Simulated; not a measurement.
Levels about the gap of amorphous Al₂₈O₄₅Ga₂ (75 atoms in a cell of 824 Å³, 3.25 g/cm³; zone centre alone, so wide bands show as single levels with stretches between that a denser mesh fills), at the geometry that PBE relaxed, where it gives 1.1 GPa on a denser mesh. The participation number counts the atoms over which a state spreads; weights are charges in smoothed Voronoi cells. The levels come from a single point, so bond lengths are those of that geometry. Method of the levels: PBE, scalar-relativistic without spin-orbit coupling. Sampling: the zone centre alone; Fermi-Dirac width 0.02 eV; no spin polarisation. At PBE the levels at the filled edge of the gap are localised (band-tail or defect states), and the nearest spread-out levels lie 3.9 eV apart at the zone centre.

A CHGNet melt-quench gave the starting glass, which DFT then relaxed. O atoms were pushed apart under 1.9 Å during the dynamics, to hinder bonds among them. The hot cell started wider than the set density and was brought back towards it in steps. It is the lowest in DFT energy of 2 quenches. It is a model cell: composition and starting density were chosen by hand, and all elements were melted together. No dispersion term was used. Its density started from a set value of 3.25 and ended at 3.25 g/cm³. Cooling (nominally 280 K/ps over its main leg) ran many orders faster than in experiment, which tends to leave more defects and strain. Values belong to this one cell and scatter from quench to quench. The volume was held where the preparation left it and the shape relaxed, at a PBE pressure of 1.1 GPa. Stress components on the final sampling reach 1.1 GPa.

| E - E(highest filled), eV | filling | participation number | largest on | weight O | weight Al | weight Ga |
|---|---|---|---|---|---|---|
| -0.41 | filled | 13.8 | O, 3 neighbours | 0.94 | 0.05 | 0.01 |
| -0.34 | filled | 14.5 | O, 3 neighbours | 0.95 | 0.04 | 0.01 |
| -0.29 | filled | 11.2 | O, 3 neighbours | 0.95 | 0.05 | 0.00 |
| -0.20 | filled | 14.6 | O, 3 neighbours | 0.95 | 0.04 | 0.00 |
| -0.14 | filled | 6.0 | O, 3 neighbours | 0.95 | 0.04 | 0.00 |
| -0.06 | filled | 14.1 | O, 3 neighbours | 0.96 | 0.04 | 0.01 |
| 0.00 | filled | 7.5 | O, 3 neighbours | 0.95 | 0.04 | 0.00 |
| 3.39 | empty | 62.7 | Ga, 4 neighbours | 0.58 | 0.35 | 0.08 |
| 5.12 | empty | 13.8 | Ga, 5 neighbours | 0.56 | 0.11 | 0.33 |
| 5.41 | empty | 25.2 | Ga, 4 neighbours | 0.58 | 0.26 | 0.16 |
| 5.60 | empty | 28.3 | Al, 4 neighbours | 0.56 | 0.39 | 0.05 |
| 5.83 | empty | 35.9 | Al, 5 neighbours | 0.60 | 0.38 | 0.01 |
| 5.97 | empty | 38.9 | Ga, 5 neighbours | 0.56 | 0.35 | 0.09 |
| 6.10 | empty | 46.1 | Al, 4 neighbours | 0.60 | 0.35 | 0.05 |

Most localised among these is the filled level at -0.14 eV, on a O atom, which has 3 neighbours (Al 1.80 Å, Al 1.86 Å, Al 2.09 Å).
